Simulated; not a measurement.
Consider these faces of Y2C, relaxed from ideal cuts in 1x1 cells: (10-10), (11-20), (21-31).

Level of theory: PBE (plane waves to 420 eV, PAW).

Put the candidates in order of surface energy, lowest first, for PBE.

(21-31) (1.23 J/m²), (11-20) (1.26 J/m²), (10-10) (1.59 J/m²)
